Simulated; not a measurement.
Consider a (0001) superlattice of 12 layers of AlN and 2 of GaN (both in the wurtzite type), in-plane lattice that of AlN; the cell holds Al12N14Ga2.

Method: PBE (plane waves to 420 eV, PAW). Spin–orbit coupling is left out; PBE gaps are too small against experiment. Its k-point mesh 9×9×1, Fermi–Dirac width 0.01 eV.

Question: Predict its period and gap.

Answer: period: 35.44 Å
in-plane lattice vector: 3.130 Å
strain of bulk GaN held on this lattice, in plane and along the normal: -2.73 %, then +1.25 %
PBE gap of the superlattice over the mesh and listed points off it: 2.88 eV
